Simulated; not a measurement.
# Effective masses and thermopower of ZnO under load (space group Imm2)

Consider the following.

```yaml
crystal:
  lattice:
    - [-0.01758, 2.25219, 2.30781]
    - [2.25219, -0.01758, 2.30781]
    - [2.23460, 2.23460, 0.00000]
  atoms:
    - { symbol: Zn, position: [0.00182, 0.00182, 0.99818] }
    - { symbol: O, position: [0.74818, 0.74818, 0.75182] }
```

Computed with PBEsol with spin-orbit coupling, rigid bands (plane waves, PAW). Condition of this run: uniaxial stress along [110] of 2 GPa (compression positive) (the target of the relaxation). How the cell was made: cell and atoms relaxed with PBEsol, then loaded as said.

| Quantity | Value |
|---|---|
| band gap | 0.56 eV |
| electron conductivity mass (300 K, dilute) | 0.135 (x), 0.135 (y), 0.146 (z) mₑ |
| hole conductivity mass (300 K, dilute) | 1.42 (x), 1.42 (y), 1.69 (z) mₑ |
| effective density of states N_c (300 K) | 1.2e18 cm⁻³ |
| effective density of states N_v (300 K) | 6.6e19 cm⁻³ |
| density-of-states mass, electrons | 0.129 mₑ |
| density-of-states mass, holes | 1.90 mₑ |
| Seebeck coefficient, n-type 1e19 cm⁻³, 300 K | -85 μV/K |
| best n-type power factor at 300 K for τ = 10 fs (best axis; densities from 1e16 to 1e21 cm⁻³ tried, whether or not they can be reached) | 1.36 μW/(cm·K²) at 3e18 cm⁻³ |
| Seebeck coefficient, p-type 1e19 cm⁻³, 300 K | 430 μV/K |

Rigid bands; masses and Seebeck coefficients take one relaxation time τ for all states and one kind of carrier; polarons and phonon drag are left out. x, y and z are the cubic axes, and the masses come from the diagonal of the conductivity tensor. Under this load x and y aren't principal axes: holes are lighter along [110] and heavier along [1-10] than the equal x and y values suggest.

This is zincblende ZnO, which the load distorts to space group Imm2. It is not the form stable at room temperature and pressure; it is a metastable, high-pressure, high- or low-temperature or hypothetical form.
